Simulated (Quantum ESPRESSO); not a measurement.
Worked example: self-consistent single point of VH₂ (I4mm, 3 atoms in the cell) in Quantum ESPRESSO.

Method of the run: PBEsol, PseudoDojo standard norm-conserving (PBESOL) pseudopotentials (plane waves; Quantum ESPRESSO 7.5).

```xyz
3
Lattice="1.4877 -1.4877 2.1039 1.4877 1.4877 2.1039 -1.4877 -1.4877 2.1039" Properties=species:S:1:pos:R:3 pbc="T T T"
V      0.0354    -0.0354     0.0000
H      0.0000    -4.4630     3.1558
H      0.0000    -1.4877     1.0519
```

Reference input (self-consistent single point, DFT, PBEsol, plane waves, PseudoDojo standard norm-conserving (PBESOL) pseudopotentials): ecutwfc = 85 Ry; occupations = smearing; smearing = gaussian; degauss = 0.0073499 Ry; potentials = {V: V.upf, H: H.upf}; K_POINTS = automatic 9 9 9 0 0 0; conv_thr = 1e-09 Ry; mixing_beta = 0.7. This run's input differs from it in these lines:

```diff
@@ -17,3 +17,3 @@
    smearing = 'gaussian'
-   degauss = 0.0073499
+   degauss = 0.02205
 /
@@ -31,3 +31,3 @@
 K_POINTS {automatic}
-9 9 9  0 0 0
+10 10 10  0 0 0
```

Log, with long lists cut:

```
     Self-consistent Calculation

     iteration #  1     ecut=    85.00 Ry     beta= 0.70

     Threshold (ethr) on eigenvalues was too large:
     Diagonalizing with lowered threshold

     total energy              =    -149.75543317 Ry
     estimated scf accuracy    <       0.14960629 Ry

     iteration #  2     ecut=    85.00 Ry     beta= 0.70

     total energy              =    -149.78368050 Ry
     estimated scf accuracy    <       0.11017642 Ry

     iteration #  3     ecut=    85.00 Ry     beta= 0.70

     total energy              =    -149.80959032 Ry
     estimated scf accuracy    <       0.00130833 Ry

   [... 3 blocks of this kind left out ...]

     iteration #  7     ecut=    85.00 Ry     beta= 0.70

     total energy              =    -149.80990729 Ry
     estimated scf accuracy    <       0.00000001 Ry

     iteration #  8     ecut=    85.00 Ry     beta= 0.70
     End of self-consistent calculation

     Number of k-points >= 100: set verbosity='high' to print the bands.

     the Fermi energy is    13.7128 ev

!    total energy              =    -149.80990729 Ry
     estimated scf accuracy    <          2.4E-10 Ry
     smearing contrib. (-TS)   =      -0.00465361 Ry
     internal energy E=F+TS    =    -149.80525368 Ry

     convergence has been achieved in   8 iterations

     Forces acting on atoms (cartesian axes, Ry/au):

     atom    1 type  1   force =    -0.01312755    0.01312755    0.00000000
     atom    2 type  2   force =     0.00656377   -0.00656377    0.00000000
     atom    3 type  2   force =     0.00656377   -0.00656377    0.00000000

     Total force =     0.022738     Total SCF correction =     0.000005

          total   stress  (Ry/bohr**3)                   (kbar)     P=      -51.33
  -0.00035203   0.00000937  -0.00000000          -51.79        1.38       -0.00
   0.00000937  -0.00035203   0.00000000            1.38      -51.79        0.00
   0.00000000  -0.00000000  -0.00034266            0.00       -0.00      -50.41

   JOB DONE.
```

The run converged in 8 iterations. Against the reference run the free energy falls by 10.6 meV/atom, the pressure goes from -5.39 to -5.13 GPa and the largest force stays at 0.477 eV/Å.

The starting cell comes from a database of computed structures (which also holds hypothetical and non-ambient phases and stackings), without a prior relaxation at this level. Its lattice was rescaled by up to half a per cent. One atom was moved a little off its site on purpose. Spin polarisation is off. With a pressure of about -5 GPa the cell is away from its equilibrium volume at this level.

Cost on one core of a shared machine: roughly 30 s.
